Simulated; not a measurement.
Cells marked so need not be the phases stable at ambient conditions, and some may be hypothetical.

By PBEsol, each system below comes out a metal.

Ballistic conductance counts the channels of both spins, as a mean over 0.1 eV about the Fermi level; spin-orbit coupling is left out.

A. Pb (Im-3m, bcc (W type), not sure to be the ambient phase, 1 atom a cell, 31.0 Å³ an atom, -2 GPa at this level), current normal to (111)
B. YAu2 (I4/mmm, not sure to be the ambient phase, 3 atoms a cell, 20.9 Å³ an atom, -3 GPa at this level), current normal to (001)
C. GaFe$_{3}$ (Fm-3m, not sure to be the ambient phase, 4 atoms a cell, 12.1 Å³ an atom, -10 GPa at this level), current normal to (001), imposed ferromagnetic order
D. SrAlSi (P-6m2, not sure to be the ambient phase, 3 atoms a cell, 24.9 Å³ an atom), current normal to (001)

### Question
Put the candidates in order of ballistic conductance per area, lowest first, for PBEsol.

### Answer
D (0.32 × 10¹⁵ S/m²), B (0.49 × 10¹⁵ S/m²), C (0.79 × 10¹⁵ S/m²), A (0.96 × 10¹⁵ S/m²)
